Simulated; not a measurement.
The work function (top / bottom face where they differ) in a series of structures.

Cell A: a slab of Al (fcc, Fm-3m) cut along (111), 30 atoms, hexagonal cell of 5.71 Å (28.3 Å²), symmetry P-3m1, 18.0 Å thick under 15 Å of vacuum, in-plane vectors held at the crystal's; planes from bottom to top: Cl | Al4 × 7 | Cl; added, foreign or displaced atoms, above the top plane and below the bottom plane: two times Cl bound to 3 Al at 2.62 Å; spin state with PBE: run without spin, k-point mesh 9×9×1.
```
Al14Cl
1.0
    5.71499     0.00000     0.00000
    2.85750     4.94933     0.00000
    0.00000     0.00000    32.78253
Al Cl
28 2
Cartesian
  0.04961   0.02864   9.37688
  1.42875   0.82489  11.79523
  5.70579   1.65509  14.05879
  0.00000   0.00000  16.39126
  1.42875   0.82489  18.72989
  5.72518   1.64389  21.06893
 -0.04961  -0.02864  23.40565
  1.42875   2.41738   9.37688
  2.84731   3.30544  11.71360
  7.14374   4.12444  14.05264
  1.42875   2.47466  16.39126
  2.86670   3.29424  18.72374
  7.14374   4.12444  20.98730
  1.42875   2.53195  23.40565
  2.80788   0.02864   9.37688
  4.28625   0.81312  11.71360
  2.86670   1.65509  14.05879
  2.85750   0.00000  16.39126
  4.28625   0.83551  18.72374
  2.84731   1.64389  21.06893
  2.90711  -0.02864  23.40565
  4.28625   2.47466   9.44440
  5.72518   3.30544  11.71360
  4.28625   4.11382  14.05879
  4.28625   2.47466  16.39126
  5.70579   3.29424  18.72374
  4.28625   4.13621  21.06893
  4.28625   2.47466  23.33813
  1.42875   0.82489  25.39319
  7.14374   4.12444   7.38934
```

Cell B: a slab of Al (fcc, Fm-3m) cut along (111), 16 atoms, oblique cell of 5.71 × 2.86 Å (14.1 Å²), symmetry P2/m, 17.7 Å thick under 15 Å of vacuum, in-plane vectors held at the crystal's; planes from bottom to top: Cl | Al2 × 7 | Cl; added, foreign or displaced atoms, above the top plane and below the bottom plane: two times Cl in an off-centre threefold hollow, nearest to 1 Al at 2.38 Å, with two more Al somewhat farther; spin state with PBE: run without spin, k-point mesh 9×18×1.
```xyz
16
Lattice="5.7150 0.0000 0.0000 1.4287 2.4747 0.0000 0.0000 0.0000 32.7825" Properties=species:S:1:pos:R:3 pbc="T T T"
Al     0.0432    -0.0249     9.4179
Al     1.4104     0.8355    11.7973
Al     5.7065     1.6547    14.0478
Al     0.0000     0.0000    16.3913
Al     1.4373     0.8200    18.7348
Al     5.7333     1.6392    20.9853
Al    -0.0432     0.0249    23.3647
Al     2.7667     0.0524     9.4110
Al     4.2757     0.8310    11.6464
Al     2.8731     1.6408    14.0711
Al     2.8575     0.0000    16.3913
Al     4.2707     0.8339    18.7114
Al     2.8681     1.6437    21.1361
Al     2.9483    -0.0524    23.3716
Cl     1.6959     0.6707    25.2589
Cl     5.4479     1.8040     7.5236
```

Cell C: a slab of Al (fcc, Fm-3m) cut along (111), 9 atoms, hexagonal cell of 2.86 Å (7.1 Å²), symmetry P-3m1, 17.4 Å thick under 15 Å of vacuum, in-plane vectors held at the crystal's; planes from bottom to top: Cl | Al × 7 | Cl; added, foreign or displaced atoms, above the top plane and below the bottom plane: two times Cl bound to 3 Al at 2.41 Å; spin state with PBE: run without spin, k-point mesh 18×18×1.
```
Al7Cl2
1.0
    2.85750     0.00000     0.00000
    1.42875     2.47466     0.00000
    0.00000     0.00000    32.78253
Al Cl
7 2
Direct
  0.00000   0.00000   0.28895
  0.33333   0.33333   0.35750
  0.66667   0.66667   0.42933
  0.00000   0.00000   0.50000
  0.33333   0.33333   0.57067
  0.66667   0.66667   0.64250
  0.00000   0.00000   0.71105
  0.33333   0.33333   0.76477
  0.66667   0.66667   0.23523
```

Plane-wave PAW calculations with the program, its default PAW set, cutoff 420 eV, 500 eV for r2SCAN. The structures are at rest with PBE, within the held lattices; other levels are single points on them. Neutral cells; Fermi-Dirac smearing of at most 0.10 eV in the solids, energies taken to zero width. The lattices are those relaxed with PBE, so at other levels the solids can be strained, which adds to the spread. Larger cells are relaxed from a start prepared with the learned potential CHGNet till forces fall under 0.03 eV/Å, which some starts already meet. Cells are local rest points, mostly with their start's symmetry. Values are for these cell sizes. A dispersion term ran beside these levels; it doesn't touch the electrons. Vacuum level less Fermi level; the slabs are metallic.

**Question.** Predict the work function (top / bottom face where they differ) (eV) of each cell with PBE.

**Answer.** 
```json
[
 {"system": "A", "PBE": "4.51"},
 {"system": "B", "PBE": "4.51"},
 {"system": "C", "PBE": "4.19"}
]
```

With PBE the top face's value is lowest for C and highest for A and B.

**Question.** Does the picture change with the functional?

**Answer.** 
```tsv
system	r2SCAN
A	4.50
B	4.50
C	4.18
```

With r2SCAN the top face's value is lowest for C and highest for A and B.
